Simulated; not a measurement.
Consider a (111) superlattice of 4 double layers of MgS and 5 of ZnSe (both in the zinc blende type), in-plane lattice that of Ge; the cell holds Mg4S4Zn5Se5 (MgS held in this type, which need not be the stable form). Offsets are the edge of ZnSe less that of MgS.

Methods: PBE (plane waves to 420 eV, PAW); HSE06 (plane waves to 420 eV, PAW). Geometries and values that name no level are of the first. No spin–orbit coupling; PBE gaps are too small against experiment. Its k-point mesh 9×9×1, Fermi–Dirac width 0.01 eV. HSE06 ran on meshes of its own (6×6×2); its edges and gaps are taken over the mesh and over extra points off it, mostly where PBE has its edges.

Predict its period, gap and band alignment.


* **period**: 29.58 Å
* **in-plane lattice vector**: 4.075 Å
* **strain of bulk MgS held on this lattice, in plane and along the normal**: +1.14 %, then -0.84 %
* **strain of bulk ZnSe held on this lattice, in plane and along the normal**: +0.52 %, then -0.31 %
* **PBE gap of the superlattice over the mesh and listed points off it**: 1.38 eV
* **valence offset, ZnSe less MgS (PBE)**: +1.22 eV
* **valence offset, ZnSe less MgS (HSE06 edges on the PBE line-up)**: +1.32 eV
